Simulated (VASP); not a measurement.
# CsI: stress against strain

CsI (CsCl type, Pm-3m, 50.884 Å³/atom and stress up to 0.01 GPa in the relaxed cell, cube axes along x, y and z) under an equal strain ε along x and y, with z held. PBE in VASP (plane waves, PAW), 480 eV, 8×8×8 Γ-centred mesh, Gaussian smearing 0.05 eV; ions are relaxed, or left where forces stay under 0.02 eV/Å, within the symmetry of each cell. Against the start cell, which lies near the measured one, the relaxed cell differs by 6.6 % in volume; the values below rest on it. Stress is positive for a compressed cell.

Here s stands for strain and y for stress xx.

| strain (%) | stress xx (GPa) |
|---|---|
| -1.50 | 0.42 |
| -1.00 | 0.28 |
| -0.50 | 0.14 |
| 0.00 | 0.01 |
| 0.50 | -0.12 |
| 1.00 | -0.23 |
| 1.50 | -0.35 |
| 3.00 | ? |

Problem. Fit y against s with a straight line, and predict the withheld value at s = 3.00.

Solution. Means: s 0, y 0.021. About the means, the sum of products is -1.7950 and the sum of squares of s is 7.0000; the slope is their ratio. Least squares gives y = 0.021 - 0.2564·s. Residuals (row less fit): 0.014, 0.003, -0.009, -0.011, -0.013, 0.005, 0.014; standard error 0.013 (degrees of freedom: 5). The slope gives the elastic constants C11 + C12 = 25.6 ± 0.5 GPa (± standard error of the fit, which holds the terms cut off). At the withheld row, y = 0.021 - 0.2564 × 3.0 = -0.748 GPa. The calculation gives -0.66 GPa, 0.088 GPa above the prediction (8.1 % of the range of y in the table). The row lies outside the fitted rows, so this is an extrapolation. From the scatter of the fitted rows alone, a prediction at this place has a standard error of 0.020 GPa, so the miss is 4.4 times that.

A polynomial of degree 2 through the 12 other runs of the series gives -0.65 there, so most of the miss is curvature that the fit leaves out. Spin-orbit coupling is left out, which can shift these values for the heavy elements here. Rows are the converged runs of the series near zero and its far end, less any whose ions stayed unrelaxed beside relaxed ones; series whose fitted rows scatter by over a few per cent of the range, as at a crossing or softening among them, aren't shown in this form. Most that stay on the fit to the last digits aren't either.
